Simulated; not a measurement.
Take SnO₂ in the rutile structure (space group P4_2/mnm, No. 136; a = 4.759 Å, c = 3.200 Å) as the base.

The other end (x = 1) is PbO$_{2}$ in the rutile structure (space group P4_2/mnm, No. 136): 14.11 Å³/atom, gap zero.

All numbers come from r2SCAN/PAW, without spin-orbit coupling, earlier PAW set.

Pb replaces a fraction x of Sn; each row is one arrangement (x, atoms in the cell, starting space group or random), fully relaxed.

One change was made to it. Results:

```json
[
 {"quantity": "mixing energy (to 0.01 eV only: unlike meshes or grids)", "base": "–", "after": "+0.01 eV/atom"},
 {"quantity": "band gap", "base": "1.79 eV", "after": "zero"},
 {"quantity": "deviation of the volume from the linear (Vegard-type) interpolation", "base": "–", "after": "-0.3 %"}
]
```

Question: Name the change that was made.
A) x(Pb) = 0.5, 6 atoms, Cmmm
B) x(Pb) = 0.5, 12 atoms, I4_1md
C) x(Pb) = 0.5, 12 atoms, P2_1/c
D) x(Pb) = 0.25, 12 atoms, Immm
E) x(Pb) = 0.75, 12 atoms, Immm

Answer: E, x(Pb) = 0.75, 12 atoms, Immm. For comparison, the band gap in the other runs: x(Pb) = 0.5, 6 atoms, Cmmm gives 0.24 eV; x(Pb) = 0.5, 12 atoms, P2_1/c gives 0.21 eV; x(Pb) = 0.25, 12 atoms, Immm gives 0.88 eV; x(Pb) = 0.5, 12 atoms, I4_1md gives 0.19 eV.

These are small ordered cells, not random alloys; other orderings at the same x differ. Spin-orbit coupling, missing from the scalar runs, can matter with Pb. No phonon test of stability was made. All final runs are without spin polarisation. Gaps under 0.05 eV, about the width of the smearing, are given as zero. A zero or small gap of SnPb3O8, PbO2 and SnPbO4 can be the functional's error rather than a property of the material.
